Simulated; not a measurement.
Band offset of GaN/ZnO (10-10) on GaN by the potential line-up, from a (10-10) superlattice of 4 layers of GaN and 4 of ZnO (both in the wurtzite type), in-plane lattice that of GaN; the cell holds Ga8N8Zn8O8. Offsets are the edge of ZnO less that of GaN.

Methods: PBE (plane waves to 420 eV, PAW); r2SCAN (plane waves to 500 eV, PAW); HSE06 (plane waves to 420 eV, PAW); HSE06 with spin-orbit coupling (plane waves to 420 eV, PAW). Geometries and values that name no level are of the first. Values not marked SOC have no spin–orbit coupling; PBE gaps are too small against experiment. Its k-point mesh 7×5×1, Fermi–Dirac width 0.01 eV. HSE06 ran on meshes of its own (5×3×1, 6×4×4, 5×3×3); its edges and gaps are taken over the mesh and over extra points off it, mostly where PBE has its edges.

```
quantity (eV)                                          GaN    ZnO
---------------------------------------------------  -----  -----
valence edge over the bulk's mean potential (HSE06)  3.312  1.981
conduction edge over the same (HSE06)                6.249  4.402
```

In the superlattice the mean electrostatic potential energy in ZnO lies +0.523 eV against that in GaN (PBE).

Work out the offsets and the type of alignment.

Valence: 1.981 − (3.312) + (+0.523) = -0.81 eV. Conduction: 4.402 − (6.249) + (+0.523) = -1.32 eV. The junction is type II (staggered).
